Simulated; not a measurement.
germanium: the defect B on the Ge site (B_Ge)

Level of theory: PBE, PAW (plane waves to 420 eV). Set-up: 64-site cell; 2×2×2 shifted k-points; start: the Ge site; the functional closes the host's gap; finite-size errors of tenths of an eV.

Neighbours after relaxation, in Å: of the B atom: Ge 2.17, Ge 2.17, Ge 2.17, Ge 2.19.

Formation energies E_f are those of the neutral cell. Chemical conditions: host crystal and elements as references (Δμ(Ge) = 0.00 eV, Δμ(B) = 0.00 eV; B taken from its element, since no compound that bounds it was computed at this level; only phases computed here count, gases as isolated molecules at 0 K). Reference phases: B: alpha boron, Ge: germanium.

```json
[
 {"charge": "0†", "moment (μB)": "quenched", "largest move off a lattice site (Å)": "0.32", "E_f, host crystal and elements as references (eV)": "1.13"}
]
```

† Not settled in this cell, so no level is given: charge 0: a level filled in part.

Starting moments that weren't kept: charge 0 began with 1 μB and ended with 0.0.

All states together cost about 80 core-minutes (a rough figure).
